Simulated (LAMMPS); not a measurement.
Atomistic model of a symmetric tilt boundary about [001] in Fe (bcc), boundary plane (540) of one grain on (5-40) of the other.

Computed with classical force field (static), pair style eam/fs, file VFe_mm.eam.fs (LAMMPS).

Starting crystal:

Fe is modelled in the cubic space group Im-3m (No. 229), the bcc (W type) structure, Pearson symbol cI2. Lattice parameters: a = b = c = 2.855 Å, α = β = γ = 90.00°. Fe on 2a is coordinated by 8 Fe at 2.473 Å and 6 Fe at 2.855 Å. (Neighbours: up to the widest gap in distance over summed covalent radii, below 1.35, at either atom.)

Q: Predict the largest excess energy of an atom, the excess volume, the boundary energy (lowest found).

A: largest excess energy of an atom: 0.24 eV; excess volume: 0.14 Å; boundary energy (lowest found): 0.900 J/m².
